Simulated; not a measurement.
System: interstitial Ag in tetragonal SrTiO3 (charge state +1). All values below come from PBE, PAW (plane waves to 420 eV).

Cell of 80 host sites held at the relaxed PBE lattice; one k-point at (0.250, 0.250, 0.250); Fermi-Dirac width 0.01 eV, spin-restricted; finite-size errors left in. Static, classical nuclei. The charge state is imposed; whether it is stable for some Fermi level was not computed. Sites that were not tried may lie lower.

Barriers: single points on a 2×2×2 k-point mesh shifted by half a step at the bands' geometries.

The step: a concerted move, in which Ag travels most. Atoms about the jump, Cartesian Å from the middle of the jump, before and after:

```csv
atom,x0,y0,z0,x1,y1,z1
Ag1,-1.38,0.01,0.03,1.38,-0.01,-0.03
O2,0.20,1.51,-0.05,-0.23,1.50,0.04
O3,-1.48,0.01,2.25,-1.49,0.01,2.03
O4,1.29,-0.15,1.93,1.31,-0.10,2.26
Sr5,0.43,-1.84,0.03,-0.45,-1.85,-0.03
O6,-1.36,-0.11,-2.27,-1.34,-0.15,-1.96
Ti7,0.03,1.45,2.05,0.00,1.46,1.98
Ti8,0.02,1.47,-1.98,-0.01,1.45,-2.04
O9,1.44,0.00,-2.03,1.43,0.02,-2.25
O10,2.82,-1.43,-0.05,2.97,-1.56,0.04
Sr11,2.77,1.40,0.03,3.20,1.84,0.06
```

**Question.** Predict the transition state.

**Answer.** 
| atom | x | y | z |
|---|---|---|---|
| Ag1 | 0.17 | 0.21 | 0.21 |
| O2 | 0.66 | 2.11 | -0.29 |
| O3 | -1.44 | -0.03 | 1.83 |
| O4 | 1.36 | 0.05 | 2.20 |
| Sr5 | -0.25 | -2.15 | -0.11 |
| O6 | -1.33 | -0.18 | -1.72 |
| Ti7 | 0.02 | 1.59 | 2.28 |
| Ti8 | 0.15 | 1.65 | -2.02 |
| O9 | 1.43 | 0.10 | -2.18 |
| O10 | 2.52 | -1.35 | -0.03 |
| Sr11 | 3.00 | 1.44 | 0.04 |
It lies 1.37 eV above the start and 1.37 eV above the end. The check of the saddle point's order was inconclusive.
